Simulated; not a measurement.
Take W in the bcc (W type) structure (space group Im-3m, No. 229; a = 3.184 Å; relaxed with 0.1 eV smearing) as the base. Axes: x, y, z lie along the cube axes.

Method: PBE (plane waves to 420 eV, PAW, without spin-orbit coupling), earlier PAW set.

Base values:

| Item | Value |
|---|---|
| Shortest interatomic distance | 2.757 Å |

It is then changed as follows: the cell is stretched by 5.82 % along y with no lateral relaxation, atoms relaxed at fixed cell.

**Question.** What does the calculation give for the energy relative to the base after the change?

**Answer.** The energy rises by 76 meV/atom.

**Question.** Estimate the effect on the shortest interatomic distance.

**Answer.** The shortest interatomic distance rises by 0.055 Å to 2.812 Å.

**Question.** Estimate the effect on the stress.

**Answer.** The stress (xx, yy, zz, yz, xz, xy; compression positive) comes out as (-10.1, -24.2, -10.1, 0.0, 0.0, 0.0) GPa.

The cells carry an imposed strain or load. Whether these cells are dynamically stable was not tested. The final runs are not spin-polarised.

The program is an electronic-structure code.
